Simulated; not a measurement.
Consider the following.

```xyz
10
Lattice="4.3215 0.0000 0.0000 0.0000 6.1115 0.0000 0.0000 0.0000 23.6429" Properties=species:S:1:pos:R:3 pbc="T T T"
Sb     3.2411     3.1487     7.2413
Ga     1.0804     1.8686     8.0141
Sb     5.4018     5.9583     9.6734
Ga     3.2411     4.4145     9.5911
Sb     7.5626     9.0628    11.8215
Ga     5.4018     7.5208    11.8215
Sb     9.7233    12.0698    13.9696
Ga     7.5626    10.5260    14.0519
Sb    11.8840    15.3717    16.4016
Ga     9.7233    14.0916    15.6288
```

No spin polarisation.

Level of theory: PBEsol, PAW, cutoff 420 eV, without spin-orbit coupling. Γ-centred 11×8×1 mesh, Fermi–Dirac width 0.05 eV. The cell is a slab with vacuum along z.

Predict the band gap, valence-band top at Γ, gap character and layer's space group.


- Band gap = 0.43 eV
- Valence-band top at Γ (three highest levels, from the VBM) = 0.00, -0.37, -0.63 eV
- Gap character = indirect, Γ → U (here the in-plane zone corner, k = (0.5, -0.5, 0) in the printed cell)
- Layer's space group (with vacuum) = Pmm2 (No. 25)

With Sb present, leaving out spin-orbit coupling can change the band edges. No phonon test of stability was made. The cell was made from GaSb in the zinc blende structure (space group F-43m, No. 216) by this change: a free-standing slab of 5 layers (10 atoms, 2 a layer) is cut normal to [110], with 15 Å of vacuum and the in-plane cell held at bulk.
